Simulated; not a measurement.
Structures of equal composition on the (000-1) surface of 4H silicon carbide (C plane on top): 2x2 Si adatom at H3; 2x2 Si adatom at T1; 2x2 Si adatom at T4. The slabs share one bottom face, and each structure is named by its start. These are constructed structures in small cells; real faces may alloy, dewet or reconstruct in larger ones, and not all known structures of the face are among them. Slabs of about 11 Å with all that they carry, Fermi-Dirac smearing of 0.025 eV. Bottom of the slabs: H caps. Relaxed from the named starts with such symmetry as they have, on meshes of like density; energies extrapolated to zero smearing; no spin-orbit coupling, no U. Spin-polarised runs, if any, are marked in brackets, and their order is one that fits the cell; the others ran without spin. Where a second, spin-polarised start was run, the lower counts.

Host crystal: 4H silicon carbide, with a band gap (PBE, scalar-relativistic without spin-orbit coupling).

Computed with r2SCAN, at the PBE geometry (plane waves to 500 eV, PAW).

### Question
Put the candidates in order of energy per 1x1 cell, lowest first, for r2SCAN, at the PBE geometry.

### Answer
2x2 Si adatom at H3 (0.000 eV), 2x2 Si adatom at T4 (0.339 eV, a narrow gap of 0.08 eV by band count), 2x2 Si adatom at T1 (0.729 eV, no gap over 0.04 eV on the mesh)
